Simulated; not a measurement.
```yaml
crystal:
  lattice:
    - [26.00000, 0.00000, 0.00000]
    - [0.00000, 26.00000, 0.00000]
    - [0.00000, 0.00000, 3.61122]
  atoms:
    - { symbol: S, position: [0.84135, 0.54211, 0.50000] }
    - { symbol: S, position: [0.71106, 0.58803, 0.00000] }
    - { symbol: Sn, position: [0.78084, 0.52076, 0.00000] }
    - { symbol: S, position: [0.63873, 0.68169, 0.50000] }
    - { symbol: Sn, position: [0.73283, 0.65846, 0.50000] }
    - { symbol: S, position: [0.77447, 0.70729, 0.00000] }
    - { symbol: S, position: [0.63400, 0.81669, 0.50000] }
    - { symbol: S, position: [0.52926, 0.72667, 0.00000] }
    - { symbol: Sn, position: [0.62236, 0.75358, 0.00000] }
    - { symbol: S, position: [0.41197, 0.71106, 0.50000] }
    - { symbol: Sn, position: [0.47924, 0.78084, 0.50000] }
    - { symbol: S, position: [0.45789, 0.84135, 0.00000] }
    - { symbol: S, position: [0.29271, 0.77447, 0.50000] }
    - { symbol: S, position: [0.31831, 0.63873, 0.00000] }
    - { symbol: Sn, position: [0.34154, 0.73283, 0.00000] }
    - { symbol: S, position: [0.27333, 0.52926, 0.50000] }
    - { symbol: Sn, position: [0.24642, 0.62236, 0.50000] }
    - { symbol: S, position: [0.18331, 0.63400, 0.00000] }
    - { symbol: S, position: [0.15865, 0.45789, 0.50000] }
    - { symbol: S, position: [0.28894, 0.41197, 0.00000] }
    - { symbol: Sn, position: [0.21916, 0.47924, 0.00000] }
    - { symbol: S, position: [0.36127, 0.31831, 0.50000] }
    - { symbol: Sn, position: [0.26717, 0.34154, 0.50000] }
    - { symbol: S, position: [0.22553, 0.29271, 0.00000] }
    - { symbol: S, position: [0.36600, 0.18331, 0.50000] }
    - { symbol: S, position: [0.47074, 0.27333, 0.00000] }
    - { symbol: Sn, position: [0.37764, 0.24642, 0.00000] }
    - { symbol: S, position: [0.58803, 0.28894, 0.50000] }
    - { symbol: Sn, position: [0.52076, 0.21916, 0.50000] }
    - { symbol: S, position: [0.54211, 0.15865, 0.00000] }
    - { symbol: S, position: [0.70729, 0.22553, 0.50000] }
    - { symbol: S, position: [0.68169, 0.36127, 0.00000] }
    - { symbol: Sn, position: [0.65846, 0.26717, 0.00000] }
    - { symbol: S, position: [0.72667, 0.47074, 0.50000] }
    - { symbol: Sn, position: [0.75358, 0.37764, 0.50000] }
    - { symbol: S, position: [0.81669, 0.36600, 0.00000] }
```

Calculation: PBE (plane waves to 420 eV, PAW). Mesh 1×1×10. No spin polarisation. Isolated but for its images, repeated every 26 Å across the axis. A hypothetical model, rolled from the flat sheet. It keeps the symmetry of its start and the number of atoms in a period, so it need not be a minimum against all distortions. Values not marked SOC lack spin–orbit coupling. On relaxing, bonds broke or formed, so the name tells the start alone.

Problem. Tabulate the two highest filled and two lowest empty levels along the axis, from the valence top.

Solution. 
```json
[
 {"k (2π/c)": "0.000", "v2 (eV)": "-0.02", "v1 (eV)": "0.00", "c1 (eV)": "1.67", "c2 (eV)": "1.96"},
 {"k (2π/c)": "0.042", "v2 (eV)": "-0.09", "v1 (eV)": "-0.08", "c1 (eV)": "1.76", "c2 (eV)": "2.03"},
 {"k (2π/c)": "0.083", "v2 (eV)": "-0.19", "v1 (eV)": "-0.17", "c1 (eV)": "1.98", "c2 (eV)": "2.19"},
 {"k (2π/c)": "0.125", "v2 (eV)": "-0.23", "v1 (eV)": "-0.19", "c1 (eV)": "2.23", "c2 (eV)": "2.36"},
 {"k (2π/c)": "0.167", "v2 (eV)": "-0.23", "v1 (eV)": "-0.21", "c1 (eV)": "2.42", "c2 (eV)": "2.46"},
 {"k (2π/c)": "0.208", "v2 (eV)": "-0.22", "v1 (eV)": "-0.21", "c1 (eV)": "2.46", "c2 (eV)": "2.46"},
 {"k (2π/c)": "0.250", "v2 (eV)": "-0.21", "v1 (eV)": "-0.20", "c1 (eV)": "2.32", "c2 (eV)": "2.32"},
 {"k (2π/c)": "0.292", "v2 (eV)": "-0.19", "v1 (eV)": "-0.18", "c1 (eV)": "2.09", "c2 (eV)": "2.10"},
 {"k (2π/c)": "0.333", "v2 (eV)": "-0.17", "v1 (eV)": "-0.16", "c1 (eV)": "1.88", "c2 (eV)": "1.88"},
 {"k (2π/c)": "0.375", "v2 (eV)": "-0.13", "v1 (eV)": "-0.13", "c1 (eV)": "1.70", "c2 (eV)": "1.70"},
 {"k (2π/c)": "0.417", "v2 (eV)": "-0.09", "v1 (eV)": "-0.09", "c1 (eV)": "1.51", "c2 (eV)": "1.51"},
 {"k (2π/c)": "0.458", "v2 (eV)": "-0.07", "v1 (eV)": "-0.07", "c1 (eV)": "1.38", "c2 (eV)": "1.38"},
 {"k (2π/c)": "0.500", "v2 (eV)": "-0.06", "v1 (eV)": "-0.06", "c1 (eV)": "1.33", "c2 (eV)": "1.33"}
]
```
